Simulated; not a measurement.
Worked calculations on one periodic cell of amorphous Si24O48Ag2: Si24O48Ag2, 74 atoms, volume 1122.2 Å³, made by a melt-quench on the CHGNet potential and relaxed with DFT. O atoms were pushed apart under 1.9 Å during the dynamics, to hinder bonds among them. It is a model cell: composition and starting density were chosen by hand, and all elements were melted together. Cycles of charging were run to anneal it. Calculation: PBE, scalar-relativistic without spin-orbit coupling (plane waves to 420 eV, PAW). Sampling: a 2×2×2 Γ-centred mesh; Fermi-Dirac width 0.02 eV; no spin polarisation. Its volume was held where the quench left it, its shape was held as a cube, and it stands at a mean pressure of -0.7 GPa with stress components up to 2.5 GPa; the relaxation ran on the zone centre alone. Its density went from a set 2.45 to 2.45 g/cm³. The cell is small and was quenched far faster than a real film, so it is one sample of the glass.

Four energies for an added electron at PBE on the zone centre alone (charged cells in a uniform background, spin-polarised): neutral at the neutral geometry -57747.383 eV; charged at the neutral geometry -57741.160 eV; charged and relaxed -57741.659 eV; neutral at the charged geometry -57746.726 eV.

Q: Find the two relaxation energies and their sum, the reorganisation energy.

A: On charging: -57741.160 − (-57741.659) = 0.499 eV. On discharging: -57746.726 − (-57747.383) = 0.657 eV. The sum is 1.156 eV. The carrier's level spreads over 3 of the 74 atoms' worth, so it counts as localised, most on one Ag atom with neighbours O 2.33 Å, O 2.41 Å (neutral geometry). The values are uncorrected: the image energy of a point charge in this cell, 2.84 × 14.40 / (2 × 10.4) = 2.0 eV before screening, is screened by electrons alone at the fixed geometry and by ions too after relaxing, and the carrier can be spread before it relaxes, so each term can be off by up to that value times 1/ε∞, some tenths of an eV. PBE's self-interaction favours spread-out carriers, so a hybrid can localise more.

Four energies for a hole at PBE on the zone centre alone (charged cells in a uniform background, spin-polarised): neutral at the neutral geometry -57747.383 eV; charged at the neutral geometry -57751.009 eV; charged and relaxed -57751.681 eV; neutral at the charged geometry -57746.774 eV.

Q: Find the two relaxation energies and their sum, the reorganisation energy.

A: On charging: -57751.009 − (-57751.681) = 0.672 eV. On discharging: -57746.774 − (-57747.383) = 0.609 eV. The sum is 1.281 eV. The carrier's level spreads over 6 of the 74 atoms' worth, so it counts as localised, most on one Ag atom with neighbours O 2.15 Å, Si 2.36 Å (neutral geometry). The values are uncorrected: the image energy of a point charge in this cell, 2.84 × 14.40 / (2 × 10.4) = 2.0 eV before screening, is screened by electrons alone at the fixed geometry and by ions too after relaxing, and the carrier can be spread before it relaxes, so each term can be off by up to that value times 1/ε∞, some tenths of an eV. PBE's self-interaction favours spread-out carriers, so a hybrid can localise more.
